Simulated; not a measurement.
A structure of Sb2Se3 (stibnite start, 20-atom cell) (held in this type by symmetry, stable or not) off equilibrium:

```yaml
crystal:
  lattice:
    - [0.00000, 4.00156, 0.00000]
    - [0.00000, 0.00000, 11.71363]
    - [12.36207, 0.00000, 0.00000]
  atoms:
    - { symbol: Sb, position: [0.75000, 0.03809, 0.14032] }
    - { symbol: Sb, position: [0.25000, 0.96191, 0.85968] }
    - { symbol: Sb, position: [0.25000, 0.53809, 0.35968] }
    - { symbol: Sb, position: [0.75000, 0.46191, 0.64032] }
    - { symbol: Sb, position: [0.25000, 0.32959, 0.03381] }
    - { symbol: Sb, position: [0.75000, 0.67041, 0.96619] }
    - { symbol: Sb, position: [0.75000, 0.82959, 0.46619] }
    - { symbol: Sb, position: [0.25000, 0.17041, 0.53381] }
    - { symbol: Se, position: [0.75000, 0.12753, 0.94835] }
    - { symbol: Se, position: [0.25000, 0.87247, 0.05165] }
    - { symbol: Se, position: [0.25000, 0.62753, 0.55165] }
    - { symbol: Se, position: [0.75000, 0.37247, 0.44835] }
    - { symbol: Se, position: [0.25000, 0.19210, 0.20533] }
    - { symbol: Se, position: [0.75000, 0.80790, 0.79467] }
    - { symbol: Se, position: [0.75000, 0.69210, 0.29467] }
    - { symbol: Se, position: [0.25000, 0.30790, 0.70533] }
    - { symbol: Se, position: [0.75000, 0.05410, 0.62735] }
    - { symbol: Se, position: [0.25000, 0.94590, 0.37265] }
    - { symbol: Se, position: [0.25000, 0.55410, 0.87265] }
    - { symbol: Se, position: [0.75000, 0.44590, 0.12735] }
```

The numbers are results of PBE+D3(BJ) (plane waves to 420 eV, PAW), not measurements. Scalar-relativistic, without spin–orbit coupling. Its k-point mesh 6×2×2, Fermi–Dirac width 0.01 eV.

Question: What forces act on the atoms (eV/Å, in the order given), and what is the pressure?

Answer: 
| atom | Fx | Fy | Fz |
|---|---|---|---|
| Sb1 | 0.123 | 0.000 | -0.139 |
| Sb2 | -0.123 | 0.000 | 0.139 |
| Sb3 | -0.123 | 0.000 | -0.139 |
| Sb4 | 0.123 | 0.000 | 0.139 |
| Sb5 | -0.253 | 0.000 | -0.082 |
| Sb6 | 0.253 | 0.000 | 0.082 |
| Sb7 | 0.253 | 0.000 | -0.082 |
| Sb8 | -0.253 | 0.000 | 0.082 |
| Se9 | -0.141 | 0.000 | 0.167 |
| Se10 | 0.141 | 0.000 | -0.167 |
| Se11 | 0.141 | 0.000 | 0.167 |
| Se12 | -0.141 | 0.000 | -0.167 |
| Se13 | 0.218 | 0.000 | 0.002 |
| Se14 | -0.218 | 0.000 | -0.002 |
| Se15 | -0.218 | 0.000 | 0.002 |
| Se16 | 0.218 | 0.000 | -0.002 |
| Se17 | 0.152 | 0.000 | -0.175 |
| Se18 | -0.152 | 0.000 | 0.175 |
| Se19 | -0.152 | 0.000 | -0.175 |
| Se20 | 0.152 | 0.000 | 0.175 |

Pressure: -0.87 GPa.
